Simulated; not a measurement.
## Response to strain in Mg3Sb2

Take Mg₃Sb₂ (space group P-3m1, No. 164; a = 4.596 Å, c = 7.272 Å) as the base. Axes: x lies along a and z along c of the hexagonal cell.

Strains are applied to the cell and any free atomic positions relax; under biaxial strain the out-of-plane vector relaxes too.

Method: PBE (PAW, scalar-relativistic without spin-orbit coupling), earlier PAW set.

Notes on the quantities. pressure: mean of the normal stresses, compression positive.

```csv
change,pressure,band gap,shortest interatomic distance,space group
base,0.0 GPa,0.15 eV,2.847 Å,P-3m1 (No. 164)
"biaxial strain +1.36 %, plane normal [001], relaxed out of plane",-0.8 GPa,zero,2.871 Å,P-3m1 (No. 164)
uniaxial strain ε_zz = +0.90 %,-0.34 GPa,0.19 eV,2.850 Å,P-3m1 (No. 164)
tensor shear ε_xy = +0.46 %,0.01 GPa,0.12 eV,2.846 Å,P-1 (No. 2)
```

Spin-orbit coupling, missing from the scalar runs, can matter with Sb. Stability against distortions was not tested. The final runs are not spin-polarised. Gaps under 0.05 eV, about the width of the smearing, are given as zero. The zero or small gap of Mg3Sb2 can change with the level of theory.
